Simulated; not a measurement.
System: fluorite LaH2. Method: PBEsol (plane waves, PAW).

Settings: plane-wave cutoff 500 eV, 12×12×12 k mesh, Fermi–Dirac smearing 0.05 eV, scalar-relativistic PAW data made under PBE.

Computed at the level's own relaxed cell.

Give the computed equilibrium volume per atom and lattice constant a.


equilibrium volume per atom: 14.60 Å³/atom
lattice constant a: 5.596 Å

The run finds no gap.

Note: the relaxation could not lower the start's symmetry, so the cell can be a saddle point above a distorted one.

Spin–orbit coupling is not included.

Computed values are for the static lattice.

Cost on a shared machine: roughly 26 core-seconds.

The program is a code for electronic structure.
